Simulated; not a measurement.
AlB2-type MgB2 was calculated with PBE (plane waves, PAW).

Numerical settings: plane-wave cutoff 520 eV, 24×24×18 k mesh (along the axes of the cell as run), Fermi–Dirac smearing of 0.084 eV width, scalar-relativistic PAW data made under PBE.

Computed at the level's own relaxed cell.

Hill averages of the elastic tensor: K = 147.6 GPa, G = 119.8 GPa. Volume 9.623 Å³/atom, mean atomic mass 15.309 u.

Task: Work out the density, the sound velocities of a polycrystal and the elastic Debye temperature, and Pugh's ratio at this level.

Result: ρ = 1.66054 × 15.309/9.623 = 2.642 g/cm³. v_l = √[(K + 4G/3)/ρ] = 10.785 km/s and v_t = √(G/ρ) = 6.734 km/s. The mean follows from 3/v_m³ = 1/v_l³ + 2/v_t³: v_m = 7.419 km/s. Θ_D = (ħ/k_B) v_m (6π²/V)^(1/3) = 76.38 K Å s/km × 7.419 × 1.8325 Å⁻¹ = 1038 K, counting all atoms of the cell. K/G = 1.23, to be set beside Pugh's rough bound of 1.75 between brittle and ductile metals.

The program is a first-principles code.
